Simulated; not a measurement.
The reference is ZnSe in the zinc blende structure (space group F-43m, No. 216; a = 5.7330 Å). Axes: x, y, z lie along the cube axes.

Now apply this change: the symmetric strain tensor [0.0205 0.0058 0.0023; 0.0058 0.0000 -0.0042; 0.0023 -0.0042 -0.0135], atoms relaxed at fixed cell.

Levels (PAW): PBE (420 eV, no SOC); PBE+SOC (420 eV, with spin-orbit coupling).

The geometry is relaxed with PBE.

- PBE band gap = 1.05 eV
- PBE valence-band top at Γ = 0.00, -0.06, -0.14 eV
- PBE pressure = -0.39 GPa

### Question
What does PBE+SOC give at this geometry for the band gap, valence-band top at Γ and pressure?

### Answer
The band gap shrinks by 0.10 eV (1.05 eV → 0.95 eV); the valence-band top at Γ (three highest Kramers pairs, from the VBM) changes from 0.00, -0.06, -0.14 eV to 0.00, -0.08, -0.44 eV; the pressure is nearly the same (-0.39 GPa against -0.38 GPa).

Single points use the geometry relaxed with PBE. Differences between runs with and without spin-orbit coupling are approximate. Whether these cells are dynamically stable was not tested.
